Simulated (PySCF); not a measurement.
PySCF 2.14.0, WB97X/def2-svp, df: Sc(OH)(Me)2 ([CH3][Sc]([CH3])[OH]), 11 atoms. The geometry is a generated start, not checked to be a minimum at this level.

```yaml
task: energy
method: wb97x
basis: def2-svp
two_electron_scheme: density fitting
mol.max_memory: 3000 MB
mf.max_cycle: 100
mf.conv_tol: 1e-09 (default)
mf.grids.level: 3 (default)
basis_functions: 108
grid_points: 131616
```

```xyz
11

Sc     0.0635    -0.0421     0.0062
O      1.7968    -0.4026    -0.4946
H      2.6556    -0.4393    -0.9156
C     -0.2764    -1.0821     2.0643
H     -0.6942    -2.1035     1.9945
H     -0.9148    -0.5739     2.8051
H      0.6959    -1.2189     2.5710
C     -0.7504     1.2800    -1.7389
H     -1.7344     1.7562    -1.6577
H     -0.7934     0.7166    -2.6883
H     -0.0482     2.1096    -1.9458
```

Charge 0 and multiplicity 1 are set for this test and not shown to be the ground state.

With the defaults (mf.diis = true, mf.DIIS = CDIIS, mf.diis_space = 8, mf.init_guess = minao, mf.damp = 0, mf.diis_start_cycle = 1, newton = off, mf.diis_damp = 0) it converges in 14 Fock builds. One run each on 2 threads, 1 BLAS thread, with these changes:
- mf.diis_space = 5
- mf.damp = 0.7, mf.diis_start_cycle = 8
- mf.init_guess = atom
- mf.diis = false
- mf.diis_space = 12
- mf.diis = false, mf.damp = 0.7, mf.diis_start_cycle = 999
- mf.DIIS = EDIIS
- newton = Hessian by the SCF's own integrals
- mf.diis_damp = 0.3

**Question.** Which of these changes keep the SCF from converging, or lead it to another solution?

**Answer.** No convergence: mf.diis = false (the run ends without SCF convergence in 100 cycles). The rest reach the solution of the defaults.

```tsv
setting	Fock builds	end
the defaults	14	same solution
mf.diis_space = 12	14	same solution
mf.init_guess = atom	14	same solution
mf.diis_damp = 0.3	14	same solution
mf.diis_space = 5	15	same solution
mf.damp = 0.7, mf.diis_start_cycle = 8	18	same solution
newton = Hessian by the SCF's own integrals	30	same solution
mf.diis = false, mf.damp = 0.7, mf.diis_start_cycle = 999	58	same solution
mf.DIIS = EDIIS	67	same solution
mf.diis = false	101	no convergence
```

Under newton the count holds the products with the orbital Hessian.
